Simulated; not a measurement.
Band edges of zincblende GaN (F-43m) under biaxial stress in the (111) plane

Cell and atoms are relaxed with PBEsol to each stress (compression positive); bands and masses by PBE with spin-orbit coupling, rigid bands (plane waves, PAW). Strains are changes of length against the unloaded cell.

```
GaN
1.0
    0.00000     2.24906     2.24906
    2.24906     0.00000     2.24906
    2.24906     2.24906     0.00000
Ga N
1 1
Direct
  0.00000   0.00000   0.00000
  0.25000   0.25000   0.25000
```

| stress (GPa) | strain [111] (%) | strain [1−10] (%) | gap (eV) | mean mₑ* |
|---|---|---|---|---|
| -16.00 | -1.79 | 4.33 | 1.053 | 0.131 |
| -8.00 | -0.85 | 1.96 | 1.433 | 0.154 |
| -4.00 | -0.42 | 0.94 | 1.602 | 0.163 |
| 0 | 0 | 0 | 1.752 | 0.171 |
| 4.00 | 0.40 | -0.88 | 1.805 | 0.177 |
| 8.00 | 0.79 | -1.72 | 1.844 | 0.182 |
| 12.00 | 1.16 | -2.51 | 1.866 | 0.187 |

[111] is the normal of the loaded plane; [11−2] strains as [1−10]. Masses are conductivity masses at 300 K in electron masses, harmonic means over x, y and z.

### Question
From the two loads next to zero, find the biaxial modulus and the ratio of out-of-plane to in-plane strain.

### Answer
Between -4.00 and 4.00 GPa the strain along [1−10] changes by -1.82 % and that along [111] by 0.82 %. The modulus is 8.00/0.0182 = 440 GPa and the ratio of the strains 0.45 (PBEsol, atoms relaxed).

### Question
Is the response still linear at the largest tension?

### Answer
The modulus predicts 3.64 % at -16.00 GPa; the table has 4.33 %, so the crystal is softer there.

### Question
How fast does the gap move on either side of zero load?

### Answer
Under tension, (1.602 − 1.752) eV over -4.00 GPa = 37 meV/GPa, or about -16 eV per unit strain; under compression, (1.805 − 1.752) eV over 4.00 GPa = 13 meV/GPa, or about -6.0 eV per unit strain. The two slopes part by 24 meV/GPa; gaps are resolved to about 0.01 eV, which allows 5 meV/GPa, so they differ.

Masses are those of dilute carriers in rigid bands with one relaxation time, without polarons. Third decimals of gaps are kept for the arithmetic. Every relaxation keeps the zincblende phase (space group R3m under this load), so a transition, a distortion that breaks the symmetry or fracture can't show.

GaN (F-43m) is not the form stable at room temperature and pressure; it is a metastable, high-pressure, high- or low-temperature or hypothetical form.
